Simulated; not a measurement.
Cell and atoms of molten Si24O51Sb2: The frame is taken from the liquid, at a set temperature of 3500 K (mean kinetic temperature of the stretch 3475 K), run with the CHGNet potential and a short-range wall. O atoms were pushed apart under 1.9 Å during the dynamics, to hinder bonds among them. The volume is set by the preparation, not predicted. It is a model cell: composition and starting density were chosen by hand, and all elements were melted together. The stretch lasted under a few ps.

```xyz
77
Lattice="10.5492 0.0000 0.0000 0.0000 10.5492 0.0000 0.0000 0.0000 10.5492" Properties=species:S:1:pos:R:3 pbc="T T T"
Si     9.0843     4.5861     8.8059
Si     7.7109     9.3050     8.8138
Si    10.2697    10.3304     6.8767
Si    10.3715     1.9054     4.4910
Si     5.2913     3.1485     7.7817
Si     4.7717     8.3214     8.1599
Si     1.0171     7.7975     3.9852
Si     0.9881     6.9260     9.4271
Si     8.9974     1.3649     8.6335
Si     7.2423     2.6924     1.5915
Si     9.5908     8.1754     0.4450
Si    10.5337    10.0047     2.7109
Si     9.9480     2.8516     0.5624
Si     7.7964     5.8132     0.8593
Si     4.9332     6.9099     0.2099
Si     2.1564     8.3630     6.9122
Si     2.7180     2.5023     4.1954
Si     7.1954     6.7871     6.8782
Si     4.4091     3.1369     5.7132
Si     2.2928     3.3038     1.3765
Si     2.4635     6.2950     1.5736
Si     4.5353     2.0770    10.4004
Si     3.3208     0.3939     1.7946
Si     6.0475     0.5396     3.3998
O      1.7943     7.5793     2.4082
O     10.3550     0.7755     8.0889
O      6.4585     2.3704     2.9689
O      4.7197     2.5124     8.9469
O      4.3664     0.5994     3.0046
O      1.2132     2.5230     4.5705
O     10.3332     8.8358     4.0128
O      5.8722     9.4224     8.7156
O      0.4888     6.2244     3.8294
O      8.7451     2.9390     8.0970
O      1.9710     7.8132     5.3722
O      6.5690     0.0982     4.9593
O      6.6023     7.1610     1.3115
O      9.8265     1.6503    10.0979
O      6.6386     9.6521     2.5923
O      1.8324    10.0239     1.7515
O      0.3292     8.3077     9.9179
O      8.6607     2.2539     1.4792
O      9.0496     6.7574     0.9510
O      4.0577     3.7727     4.0600
O      8.2357     4.7114     1.9865
O      5.6815     6.9667     7.5312
O      0.1070     1.4306     6.0324
O     10.3721     6.0360     8.7695
O      8.2679     8.6821    10.1211
O      4.1830     7.9937     9.7942
O      8.8600     9.7781     6.2125
O      3.7091     3.9813     7.0971
O      0.7236     2.6649     1.2207
O     10.0445     0.7233     3.2947
O      1.0927     9.4899     6.8981
O      1.9627     7.2666     8.2101
O      5.5205     5.4885    10.3848
O      7.8759     8.1600     7.6585
O      4.3880     0.6782     0.5499
O      3.7753     1.7545     5.3485
O      2.1563     4.7888     2.0666
O      9.9727     4.1949    10.1537
O      3.0249     3.0267    10.4818
O      6.1402     2.7298     0.3585
O      8.9248     2.9904     4.4576
O      4.0291     6.3668     1.6106
O      2.7358     2.1648     2.5902
O      7.8916     5.4302     9.8476
O      7.8609     5.3146     7.5934
O      9.9098     9.0565     1.6716
O      6.0118     2.9431     6.2044
O      6.7442     7.3302     5.5428
O      7.7881     0.6527     9.0288
O      3.7267     8.7879     6.8896
O      2.2458     6.2829    10.4126
Sb     7.5621     8.9416     4.6392
Sb     9.3042     4.9713     4.4115
```

All values below come from PBE, scalar-relativistic without spin-orbit coupling (plane waves to 420 eV, PAW). Sampling: the zone centre alone; Fermi-Dirac width 0.1 eV; no spin polarisation.

Q: What static pressure (without the ions' kinetic part) does the frame have on this sampling and cutoff?

A: 0.37 GPa

Q: Which atoms bear the largest forces, and how large is the r.m.s. force component?

A: Si9 (11.48 eV/Å along [0.64, 0.74, 0.20]), O73 (10.21 eV/Å along [-0.66, -0.76, 0.02]), Si5 (9.88 eV/Å along [0.25, 0.71, -0.66]), Si18 (8.93 eV/Å along [0.05, -0.13, 0.99]), O53 (7.63 eV/Å along [0.85, 0.10, 0.52]), Si4 (7.41 eV/Å along [-0.89, -0.23, 0.38]), Si12 (7.06 eV/Å along [0.56, -0.81, -0.14]), Si13 (6.78 eV/Å along [-0.69, 0.02, -0.72]). The r.m.s. component is 2.63 eV/Å.
